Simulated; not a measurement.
Output of a run (abridged):

```
WARN basis.ecutwfc = 420 eV, the default
WARN dft: RAYON_NUM_THREADS=1 ignored (pool sized by the plan → 1); use --threads N
Pseudopotentials: kind: paw
Pseudopotential: K, paw, valence charge 9
Pseudopotential: Mg, paw, valence charge 10
Pseudopotential: Ga, paw, valence charge 13
Crystal: 16 atoms, lattice volume = 981.984 Å³
Basis set: ecut = 420 eV, 19191 PW (Γ), exchange–correlation on 72×96×360 points (8 copies of the dense FFT grid, shifted against one another)
Bands: 99, of which v1, the nominal top of the filled ones, is band 82 counted from 1 (81 counted from 0)
Symmetry: 4 space group operations
Space group: Pmm2 (ITA 25), of the structure as read, at distance tolerance 9.9e-5 Å
k-points: 6 of 12
PAW frozen core: K, regenerated for the run's functional, and the local potential with it
PAW frozen core: Mg, regenerated for the run's functional, and the local potential with it
PAW frozen core: Ga, regenerated for the run's functional, and the local potential with it
Initial density: superposition of atomic densities (neutral atoms: chi_scale 0, normalization atom), corrected by the library's trained network
Initial wavefunctions: pseudopotential atomic-orbital guess
Eigensolver: davidson
Functional: x = pbesol(κ = 0.804, μ = 0.12345679012345678), c = pbesol(β = 0.046)
SCF iter   1: F=—  HF=-33457.651543 eV  |F-HF|=—  |Δ(HF+E_count)|=         —  Δρ=1.98e-3  dr2=1.54e-1  ethr=1.77e-3  p=-0.100 e·Å  D=-1.83e-2 V/Å  ΔV_dip=0.49 eV  dr2_dipole=5.85e-3  V_vac-E_F(+/−)=3.39/2.90 eV  ⟨swp⟩=12.8  Hψ=2968  notcnv=0  defer=2
all-band conjugate gradients solve this SCF's bands
efield: sawtooth ramp at fractional position 0.9500 (placed from the atoms, in the widest stretch of the axis that holds none …
preconditioner: auto → LDOS
SCF iter   2: F=—  HF=-33457.633837 eV  |F-HF|=—  |Δ(HF+E_count)|=   1.77e-2  S|Δr|=    0.00e0  Δρ=9.98e-4  dr2=1.90e-2  ethr=9.41e-5  p=-0.106 e·Å  D=-1.95e-2 V/Å  ΔV_dip=0.52 eV  dr2_dipole=1.57e-4  V_vac-E_F(+/−)=3.50/2.98 eV  ⟨swp⟩=3.0  Hψ=1247  [...]
   [... lines left out ...]
SCF iter   9: F=—  HF=-33457.631883 eV  |F-HF|=—  |Δ(HF+E_count)|=   2.94e-8  S|Δr|=    0.00e0  Δρ=7.49e-6  dr2=1.14e-6  ethr=2.10e-9  p=-0.109 e·Å  D=-2.00e-2 V/Å  ΔV_dip=0.53 eV  dr2_dipole=2.69e-8  V_vac-E_F(+/−)=3.52/2.98 eV  ⟨swp⟩=2.0  Hψ=737  [...]
SCF iter  10: F=—  HF=-33457.631883 eV  |F-HF|=—  |Δ(HF+E_count)|=   1.47e-7  S|Δr|=    0.00e0  Δρ=3.67e-6  dr2=4.91e-7  ethr=6.95e-10  p=-0.109 e·Å  D=-2.00e-2 V/Å  ΔV_dip=0.53 eV  dr2_dipole=1.62e-8  V_vac-E_F(+/−)=3.52/2.98 eV  ⟨swp⟩=2.0  Hψ=711  [...]
SCF iter  11: F=—  HF=-33457.631883 eV  |F-HF|=—  |Δ(HF+E_count)|=   3.67e-8  S|Δr|=    0.00e0  Δρ=1.87e-6  dr2=1.30e-7  ethr=3.00e-10  p=-0.109 e·Å  D=-2.00e-2 V/Å  ΔV_dip=0.53 eV  dr2_dipole=5.64e-9  V_vac-E_F(+/−)=3.52/2.98 eV  ⟨swp⟩=2.0  Hψ=729  [...]
SCF iter  12: F=-33457.631883 eV  HF=-33457.631883 eV  |F-HF|=1.97e-8  |Δ(HF+E_count)|=   2.58e-8  S|Δr|=    0.00e0  Δρ=9.67e-7  dr2=3.37e-8  ethr=6.10e-11  p=-0.109 e·Å  D=-2.00e-2 V/Å  ΔV_dip=0.53 eV  dr2_dipole=1.68e-9  V_vac-E_F(+/−)=3.52/2.98 [...]
SCF 1 converged in 12 iterations: F = -33457.631883 eV  dr2 = 3.37e-8
SCF converged after 12 iterations
Stability not checked (fill_not_monotonic)
Free energy (F): -33457.631883 eV
Harris-Foulkes:  -33457.631883 eV  (|F-HF|=1.97e-8)
Internal energy: -33457.634648 eV  (E = F + TS)
E sigma→0 (E₀):  -33457.632805 eV
Entropy (-TS):   0.002765 eV (0.173 meV/atom)
Fermi energy:    0.387272 eV
Step filling:    the computed levels leave a gap of 0.0091 eV = 0.2 smearing widths
Dipole field:    D = -0.020003 V/Å  (p = -0.108553 e·Å, saw-weighted, corrected)
Work function:   Φ+ = 3.5156 eV   Φ− = 2.9822 eV
Levels:          The Fermi level and band energies are counted from a zero that moves with the ramp; work functions are not
--- Per-component energies (eV) ---
  E_band       = -5517.837226
  E_kinetic    = 1620.123653
  E_local      = -118121.685150  (includes V_loc(G=0)·N_el)
  E_nonlocal   = 2033.690601
  E_hartree    = 55508.648748
  E_xc         = -728.318395
  E_vxc        = -863.299669  (∫ρ·V_xc dr)
  E_paw        = -8796.500506  (= ΣΔE_a)
  E_vpaw       = -1204.312513  (= ΣTr[D̂ρ^β])
  E_aug_tail   = -0.000262  (compensation charges beyond the density's cutoff)
  E_efield     = 0.001086  (sawtooth field / dipole correction)
  E_vefield    = 0.322921  (∫n·V_field dr)
  E_ewald      = 35023.757506
  E_core_change = 2.648073  (= ΣΔE_core)
  E_smearing   = 0.002765  (= −TS)
  E_closure    = 0.000000  (closes the sum)
  Σ components = -33457.631883   (vs F -33457.631883, Δ=0.00e0)
--- Forces (eV/Å), atoms counted from 1 ---
  atom   1  K      0.00000000     0.00000000     0.07891669
  atom   2  K      0.00000000     0.00000000    -0.70139363
  atom   3  Mg     0.00000000    -0.16995165     0.03508522
   [... lines left out ...]
  atom  12  Mg     0.00000000     0.17160768    -0.02429441
  atom  13  Mg     0.00000000    -0.17160768    -0.02429441
  atom  14  Mg     0.00000000     0.00000000    -0.07441290
  atom  15  Ga     0.00000000     0.00000000     0.34799798
  atom  16  Ga     0.00000000     0.00000000     0.64476351
  max |Σ_I F_I| component: 1.25e-5 eV/Å
--- Band table (eV; the first three rows and the last of 6) ---
  k-point 0: bands = ["-75.9146", "-75.9141", "-75.7756", "-75.6276", "-75.6273", "-75.5554", "-75.5324", "-75.4278", "-75.4272", "-75.4074", "-75.4071", "-75.3099", "-42.8705", "-42.8697", "-42.8682", "-42.8674", "-42.8379", "-42.8288", "-42.7393", [...]
  k-point 1: bands = ["-75.9146", "-75.9141", "-75.7756", "-75.6275", "-75.6273", "-75.5554", "-75.5324", "-75.4277", "-75.4272", "-75.4073", "-75.4071", "-75.3099", "-42.8705", "-42.8697", "-42.8681", "-42.8674", "-42.8374", "-42.8293", "-42.7393", [...]
  k-point 2: bands = ["-75.9146", "-75.9141", "-75.7756", "-75.6276", "-75.6273", "-75.5554", "-75.5324", "-75.4277", "-75.4272", "-75.4074", "-75.4071", "-75.3099", "-42.8705", "-42.8697", "-42.8682", "-42.8674", "-42.8379", "-42.8288", "-42.7393", [...]
  k-point 5: bands = ["-75.9146", "-75.9141", "-75.7756", "-75.6275", "-75.6273", "-75.5554", "-75.5324", "-75.4277", "-75.4272", "-75.4073", "-75.4071", "-75.3099", "-42.8705", "-42.8697", "-42.8681", "-42.8674", "-42.8374", "-42.8293", "-42.7393", [...]
```

The structure:

```xyz
16
Lattice="5.2550 0.0000 0.0000 0.0000 7.0075 0.0000 0.0000 0.0000 26.6666" Properties=species:S:1:pos:R:3 pbc="T T T"
K      0.0000     3.5037    13.9473
K      0.0000     0.0000     8.0810
Mg     0.0000     1.8299    16.8475
Mg     0.0000     5.1776    16.8475
Mg     0.0000     3.5037     8.0000
Mg     2.6275     1.9151    18.6666
Mg     2.6275     5.0924    18.6666
Mg     2.6275     3.5037     9.9887
Mg     0.0000     5.3337    10.9812
Mg     0.0000     1.6738    10.9812
Mg     0.0000     0.0000    13.8664
Mg     2.6275     5.4188    12.8002
Mg     2.6275     1.5887    12.8002
Mg     2.6275     0.0000    15.8551
Ga     2.6275     3.5037    16.0651
Ga     2.6275     0.0000    10.1987
```

Q: What input produced this log?

A: Other spellings and defaults could give the same log, and not every line can be read from it. The input that was run (DFT, PBEsol, plane waves, default PAW files made with PBE):

Input:
```yaml
# GaKMg6
crystal:
  lattice:
    - [5.255021, 0.000000, 0.000000]
    - [0.000000, 7.007487, 0.000000]
    - [0.000000, 0.000000, 26.666600]
  atoms:
    - { symbol: K, position: [0.000000, 0.500000, 0.523025] }
    - { symbol: K, position: [0.000000, 0.000000, 0.303038] }
    - { symbol: Mg, position: [0.000000, 0.261140, 0.631783] }
    - { symbol: Mg, position: [0.000000, 0.738860, 0.631783] }
    - { symbol: Mg, position: [0.000000, 0.500000, 0.300001] }
    - { symbol: Mg, position: [0.500000, 0.273290, 0.699999] }
    - { symbol: Mg, position: [0.500000, 0.726710, 0.699999] }
    - { symbol: Mg, position: [0.500000, 0.500000, 0.374577] }
    - { symbol: Mg, position: [0.000000, 0.761140, 0.411796] }
    - { symbol: Mg, position: [0.000000, 0.238860, 0.411796] }
    - { symbol: Mg, position: [0.000000, 0.000000, 0.519991] }
    - { symbol: Mg, position: [0.500000, 0.773290, 0.480009] }
    - { symbol: Mg, position: [0.500000, 0.226710, 0.480009] }
    - { symbol: Mg, position: [0.500000, 0.000000, 0.594568] }
    - { symbol: Ga, position: [0.500000, 0.500000, 0.602443] }
    - { symbol: Ga, position: [0.500000, 0.000000, 0.382452] }
kpoints:
  mp_grid:
    grid: [4, 3, 1]
hamiltonian:
  xc: pbesol
  pseudopotentials:
    kind: paw
efield:
  axis: 3
  dipole_correction: true
scf:
  occupations:
    method: cold
    width: 0.05
output:
  forces: true
  eigenvalues: true
```

The starting cell comes from a database of computed structures (which also holds hypothetical and non-ambient phases and stackings), without a prior relaxation at this level. The slab is cut from that crystal, and its faces are unrelaxed. Its lattice was rescaled in the plane by a random factor within 2.5 % of one.

The program is a quantum-chemistry and plane-wave code.
